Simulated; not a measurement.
## Carrier doping in HgTe

The reference is HgTe (space group P3_121, No. 152; a cell from a computed database, its experimental status unchecked; made of chains).

```yaml
crystal:
  lattice:
    - [4.67933, 0.00000, 0.00000]
    - [-2.33967, 4.05242, 0.00000]
    - [0.00000, 0.00000, 10.38516]
  atoms:
    - { symbol: Hg, position: [0.30770, 0.30770, 0.00000] }
    - { symbol: Hg, position: [0.69230, 0.00000, 0.33333] }
    - { symbol: Hg, position: [0.00000, 0.69230, 0.66667] }
    - { symbol: Te, position: [0.48956, 0.48956, 0.50000] }
    - { symbol: Te, position: [0.51044, 0.00000, 0.83333] }
    - { symbol: Te, position: [0.00000, 0.51044, 0.16667] }
```

Carriers are added at fixed cell with a uniform background, and the atoms are relaxed anew at each doping; the Fermi–Dirac width is that of 300 K.

The values are results of plane-wave PAW DFT at the r2SCAN level (unnamed code 500 eV), no spin-orbit coupling, earlier PAW set, not measurements.

Candidates:
(a) electrons 5.0×10^21 cm⁻³
(b) holes 5.0×10^21 cm⁻³
(c) holes 3.0×10^21 cm⁻³

Notes on the quantities. Fermi level from band edge: Fermi level relative to the doped band's edge (positive inside the band; to 0.05 eV).

Question: Order them by Fermi level from band edge, highest first.

Answer: (a) electrons 5.0×10^21 cm⁻³ (+0.75 eV), (b) holes 5.0×10^21 cm⁻³ (+0.55 eV), (c) holes 3.0×10^21 cm⁻³ (+0.40 eV)

Carriers are added with a uniform compensating background; total energy and stress of such cells depend on the potential's zero and are not compared; many-body gap narrowing is missing at this level. Whether these cells are dynamically stable was not tested. No dispersion term is included, though the crystal is made of layers, chains or molecules, so its spacings can come out too wide. This is not the structure that HgTe has at room temperature and ambient pressure.
